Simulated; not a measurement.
Structure of amorphous Si₂₀B₁₀N₃₀Hf (periodic cell):

```xyz
61
Lattice="9.1517 0.0000 0.0000 0.0000 9.1517 0.0000 0.0000 0.0000 9.1517" Properties=species:S:1:pos:R:3 pbc="T T T"
Si     7.2023     4.3706     0.4296
Si     0.7706     0.3135     7.3468
Si     2.5502     4.3873     3.4282
Si     6.6259     4.2363     6.3768
Si     5.4121     0.0336     3.4409
Si     4.8691     4.8761     1.5563
Si     4.0913     2.4765     3.2870
Si     8.6378     2.3759     0.2671
Si     3.6565     6.3057     0.0824
Si     2.8658     8.8409     6.1300
Si     5.6801     7.1453     1.3242
Si     8.4122     4.4631     4.0608
Si     7.3950     0.5362     0.9946
Si     0.3866     2.5654     2.9081
Si     1.2269     8.7659     2.1594
Si     5.5353     6.0423     7.9130
Si     5.4698     1.7109     5.6875
Si     0.1292     0.3037     4.1797
Si     0.6156     6.5149     8.9483
Si     3.5621     5.7830     5.7423
B      7.5164     1.5784     7.4858
B      1.9816     2.3372     0.6177
B      3.1550     3.1737     5.8019
B      2.9708     0.3073     2.0695
B      3.0657     1.7956     7.6577
B      7.5775     8.2745     7.9549
B      4.4664     6.2238     3.1255
B      2.3796     4.2791     7.9174
B      8.3488     7.0291     1.2541
B      6.7227     2.2519     3.2704
N      6.9411     0.4798     8.3140
N      3.7838     7.4433     6.0757
N      5.6680     0.0982     5.1482
N      9.0691     8.0123     7.9337
N      5.2159     5.3667     6.1382
N      1.2646     0.0432     5.5609
N      7.2564     7.9568     1.2811
N      2.9310     3.0260     4.4280
N      5.5877     2.6191     4.1572
N      6.6089     1.0070     2.5138
N      2.5445     2.8916     8.5064
N      6.7881     2.4345     6.5379
N      4.0192     0.8298     2.8673
N      6.5561     4.6320     8.0314
N      2.5171     0.4483     7.6727
N      7.8559     3.1233     3.1624
N      2.1953     0.9826     1.1347
N      3.3658     5.8010     3.9832
N      5.3069     7.4550     3.1040
N      3.9199     2.0973     6.4718
N      2.7009     4.4017     6.4927
N      0.8015     2.9480     1.2156
N      2.0219     5.5733     8.6053
N      6.6422     7.3211     7.4072
N      8.3448     5.7237     0.5792
N      0.8400     4.3022     3.5332
N      8.9921     1.7760     7.7412
N      0.6103     7.4174     1.3091
N      7.6138     5.2193     5.2828
N      3.6209     3.6954     2.1503
Hf     6.1457     7.2148     5.4912
```

These are PBE, scalar-relativistic without spin-orbit coupling (plane waves to 420 eV, PAW) values and carry that method's errors. The usual formal charges leave 24 electrons over, so the level spacing at the Fermi energy parts defect or band states and needn't be the band gap.

The cell was made by melting and quenching with the CHGNet potential and then relaxed with DFT. N atoms were pushed apart under 1.9 Å during the dynamics, to hinder bonds among them. The hot cell started wider than the set density and was brought back towards it in steps. It is the lowest in DFT energy of 2 quenches. It is a model cell: composition and starting density were chosen by hand, and all elements were melted together. No dispersion term was used. Its density started from a set value of 2.70 and ended at 2.75 g/cm³. The simulated quench (nominally 760 K/ps over its main leg) is rapid and tends to freeze in more defects than a deposited or slowly cooled glass has. Values belong to this one cell and scatter from quench to quench. The volume was free in the relaxation, at fixed shape. Stress components on the final sampling reach 3.1 GPa. On a 2×2×2 Γ-centred mesh force components of up to 0.22 eV/Å stay, since the relaxation ran on the zone centre alone.

Cut-offs for bonds: Si-Si 2.60 Å, Si-B 2.28 Å, Si-N 2.12 Å, Si-Hf 2.89 Å, B-B 1.97 Å, B-N 1.74 Å, B-Hf 2.60 Å, N-N 1.70 Å, N-Hf 2.71 Å, Hf-Hf 3.34 Å. Two cations that share two anions don't count as bonded, nor two that share one unless they lie closer than Si-Si 2.38 Å, Si-B 2.09 Å, Si-Hf 2.81 Å, B-B 1.80 Å, B-Hf 2.53 Å, Hf-Hf 3.25 Å.

### Question
Give the coordination numbers, mean bond lengths and angles.

### Answer

The mean coordination of Si by anions comes out as 2.90 (3 with 1, 4 with 2, 5 with 3, 8 with 4); 16 close contacts or bonds to cations besides and the mean coordination of B by anions is 2.80 (2 with 2, 8 with 3); 2 close contacts or bonds to cations besides. The mean coordination of N comes out as 3.07 (28 with 3, 2 with 4) and the mean coordination of Hf by anions comes out as 6.00 (1 with 6). The mean Si-N bond is 1.772 Å (spread 0.067 Å, 58 counted). The mean B-N bond comes out as 1.470 Å (spread 0.034 Å, 28 counted), the mean Si-Si bond is 2.405 Å (spread 0.066 Å, 7 counted) and the mean N-Hf bond comes out as 2.290 Å (spread 0.210 Å, 6 counted). The bond angle at Si is mean 107.3°, spread 20.1° and the bond angle at B is mean 119.0°, spread 11.3°. The bond angle at N is mean 115.3°, spread 19.3° and the bond angle at Hf comes out as mean 101.4°, spread 31.5°.

### Question
Counting bonds to anions and cations alike, which atoms depart from the most common coordination of their element?

### Answer
Si1 has 3 (N44 1.70 Å, N55 1.78 Å, Si8 2.46 Å; Si6 at 2.64 Å just beyond); Si10 has 3 (N32 1.67 Å, N36 1.74 Å, N45 1.75 Å); Si12 has 3 (N59 1.64 Å, N56 1.67 Å, N46 1.71 Å); Si14 has 3 (N52 1.78 Å, N46 1.79 Å, N56 1.90 Å; Si18 at 2.61 Å just beyond); Si18 has 2 (N36 1.81 Å, Si15 2.40 Å; Si14 at 2.61 Å just beyond); N35 has 4 (Si20 1.75 Å, Si4 1.82 Å, Si16 1.93 Å, Hf61 2.17 Å); N49 has 4 (B27 1.49 Å, Si5 1.77 Å, Si11 1.84 Å, Hf61 2.54 Å).
